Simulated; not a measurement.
Take CdS in the wurtzite structure (space group P6_3mc, No. 186; a = 4.124 Å, c = 6.708 Å) as the base. Axes: x lies along a and z along c of the hexagonal cell.

Level of theory: PBEsol, no SOC.

Now apply this change: the cell is compressed by 2.40 % along z with no lateral relaxation, atoms relaxed at fixed cell.

Predict the stress tensor and what it implies for the stiffness.

Stress of the strained cell less that of the base (GPa, compression positive):
```
   1.18    0.00    0.00
   0.00    1.18    0.00
   0.00    0.00    2.29
```

Then −Δσ_ii/ε with ε = -0.0240 gives secant stiffness values (nonlinear terms included at this strain): C33 ≈ 96 GPa, C13 ≈ 49 GPa and C23 ≈ 49 GPa.

As a check, the harmonic strain energy −½ V₀ Δσ:ε is 4.2 meV/atom; the computed energy rise is 4.3 meV/atom.

No phonon test of stability was made.
